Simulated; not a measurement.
Reference: ZrO2 (P4_2/nmc), PBEsol, rigid bands (plane waves, PAW, scalar-relativistic); axes and stresses refer to this cell.

```
ZrO2
1.0
    3.58446     0.00000     0.00000
    0.00000     3.58446     0.00000
    0.00000     0.00000     5.17721
Zr O
2 4
Direct
  0.00000   0.00000   0.00000
  0.50000   0.50000   0.50000
  0.00000   0.50000   0.29854
  0.00000   0.50000   0.79854
  0.50000   0.00000   0.20146
  0.50000   0.00000   0.70146
```

hole mass along x: 4.1 mₑ
electron mass along z: 2.2 mₑ
Seebeck coefficient, p-type 1e19 cm⁻³: 595 μV/K

**Question.** Change: functional PBE, cell relaxed with it. What happens to hole mass along x, electron mass along z, Seebeck coefficient, p-type 1e19 cm⁻³?

**Answer.** hole mass along x falls to 3.5 mₑ; electron mass along z grows to 2.4 mₑ; Seebeck coefficient, p-type 1e19 cm⁻³ drops to 575 μV/K.

Masses are for dilute carriers at 300 K, harmonic means over directions unless an axis is named. Seebeck coefficients are for the stated density at 300 K, with one relaxation time for all states and whether or not that doping can be reached. Spin-orbit coupling is left out unless a row names it. 

ZrO2 (P4_2/nmc) is not the form stable at room temperature and pressure; it is a metastable, high-pressure, high- or low-temperature or hypothetical form.
